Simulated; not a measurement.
The parent structure is Sr3Ru2O7 (space group I4/mmm, No. 139; a = 3.844 Å, c = 20.663 Å). Axes: x, y, z lie along a, b, c of the conventional cell.

Calculations: PBEsol (plane waves to 420 eV, PAW, scalar-relativistic without spin-orbit coupling).

For the base:

| Quantity | Result |
|---|---|
| Pressure | 0.0 GPa |
| Shortest interatomic distance | 1.922 Å |
| Band gap | zero |

Perturbation: biaxial strain −0.13 %, plane normal [001], relaxed out of plane (Cartesian); in-plane vectors clamped, the third vector and the atoms free.

Q: Estimate the effect on the pressure.

A: The pressure (mean of the normal stresses, compression positive) goes from zero to 0.3 GPa.

Q: Estimate the effect on the shortest interatomic distance.

A: The shortest interatomic distance decreases by 0.0025 Å, from 1.922 Å to 1.919 Å.

Q: Estimate the effect on the energy relative to the base.

A: The energy stays essentially unchanged.

Q: Predict the new band gap.

A: The band gap stays zero.

Without a gap, meshes like the base's 14×14×14 leave anisotropic stresses uncertain by several tenths of a GPa, and small strain energies with them. The I4/mmm cell is an idealised structure with unrotated RuO6 octahedra. In real Sr3Ru2O7 they are rotated about the c axis, and rotation can take up part of an in-plane strain that here goes into the Ru–O bonds. Whether these cells are dynamically stable was not tested. No Hubbard U is applied, and correlation can decide whether such a compound is a metal. The final runs are not spin-polarised.

The program is a quantum-chemistry and plane-wave code.
